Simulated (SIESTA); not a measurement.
Worked example: self-consistent single point of ZnTe (R3m, 2 atoms in the cell) in SIESTA.

Method of the run: GGA PBE, numerical atomic orbitals DZP, PseudoDojo PBE standard norm-conserving potentials (rewritten from UPF to PSML) (SIESTA 5.4.2).

```yaml
crystal:
  lattice:
    - [0.00000, 3.04085, 3.04085]
    - [3.04085, 0.00000, 3.04085]
    - [3.04085, 3.04085, 0.00000]
  atoms:
    - { symbol: Zn, position: [0.00475, 0.00475, 0.00475] }
    - { symbol: Te, position: [0.25000, 0.25000, 0.25000] }
```

Reference input (self-consistent single point, DFT, GGA PBE, numerical atomic orbitals DZP, PseudoDojo PBE standard norm-conserving potentials (rewritten from UPF to PSML)): XC.functional = GGA; XC.authors = PBE; potentials = PseudoDojo PBE standard; PAO.BasisSize = DZP; PAO.EnergyShift = 0.005 Ry; MeshCutoff = 400 Ry; kgrid.MonkhorstPack = 6 6 6; OccupationFunction = FD; ElectronicTemperature = 0.05 eV; MaxSCFIterations = 150; SCF.Mixer.Method = Broyden; SCF.Mixer.Weight = 0.1. This run's input differs from it in these lines:

```diff
@@ -28,5 +28,5 @@
 %block kgrid.MonkhorstPack
-    6   0   0  0.0
-    0   6   0  0.0
-    0   0   6  0.0
+   13   0   0  0.0
+    0  13   0  0.0
+    0   0  13  0.0
 %endblock kgrid.MonkhorstPack
```

Output (repeated stretches shortened):

```
        iscf     Eharris(eV)        E_KS(eV)     FreeEng(eV)     dDmax    Ef(eV) dHmax(eV)
   scf:    1    -8493.045246    -8523.236040    -8523.236055  1.229861 -0.943804 32.365034
   scf:    2    -8541.512924    -8533.297683    -8533.297683  0.211185 -1.718913 19.671476
   scf:    3    -8540.774981    -8537.762930    -8537.762930  0.363291 -2.274512  6.278988
   scf:    4    -8538.207448    -8537.998069    -8537.998069  0.058751 -2.323569  4.309011
   scf:    5    -8537.881374    -8537.940810    -8537.940810  0.018888 -2.323144  4.869105
   [... 5 lines left out ...]
   scf:   11    -8538.200911    -8538.200905    -8538.200905  0.001629 -2.667799  0.003613
   scf:   12    -8538.200906    -8538.200905    -8538.200905  0.000054 -2.668857  0.001134
   scf:   13    -8538.200906    -8538.200906    -8538.200906  0.000045 -2.668877  0.001002
   scf:   14    -8538.200906    -8538.200906    -8538.200906  0.000041 -2.668881  0.000883
SCF Convergence by DM+H criterion
max |DM_out - DM_in|         :     0.0000414885
max |H_out - H_in|      (eV) :     0.0008827955
SCF cycle converged after 14 iterations

Using DM_out to compute the final energy and forces

siesta: E_KS(eV) =            -8538.2009

siesta: E_KS - E_eggbox =     -8538.2009

siesta: Atomic forces (eV/Ang):
     1   -0.188166   -0.188166   -0.188166
     2    0.188424    0.188424    0.188424
   Tot    0.000257    0.000257    0.000257
   Max    0.188424
   Res    0.188295    sqrt( Sum f_i^2 / 3N )
   Max    0.188424    constrained

Stress tensor Voigt[x,y,z,yz,xz,xy] (kbar):      -25.42      -25.42      -25.42       -6.30       -6.30       -6.30
(Free)E + p*V (eV/cell)    -8537.3088
Target enthalpy (eV/cell)    -8538.2009

siesta: Program's energy decomposition (eV):
siesta: FreeEng =     -8538.200906

   [... lines left out ...]
siesta: Cell volume =         56.236073 Ang**3
siesta:          25.41550440         17.41396567  kBar
   [... lines left out ...]
               5dxz    5dx2-y2
   2 16.447   1.607   0.116   1.447   1.447   1.447   0.011   0.011   0.011
              2.001   2.001   2.001   2.001   2.001   0.095   0.095   0.028

              0.095   0.028

mulliken: Qtot =       36.000

Mulliken Atomic Populations:
Atom #   charge [q] valence [e]  Species
     1     0.446828   19.553172  Zn
     2    -0.446828   16.446828  Te
 Total    -0.000000
```

The run converged in 14 iterations. Against the reference run the free energy goes down by 3.8 meV/atom, the pressure moves little (2.57 to 2.54 GPa), the largest force hardly changes (0.327 to 0.326 eV/Å) and the gap on the mesh moves little (1.393 to 1.395 eV).

The starting cell has typed, rounded lattice constants, without a prior relaxation at this level. Its lattice was rescaled by up to half a per cent. One atom was moved a little off its site on purpose. Spin-orbit coupling is off. Values carry the incompleteness of an atom-centred basis.

Cost on one core of a shared machine: roughly 50 s.
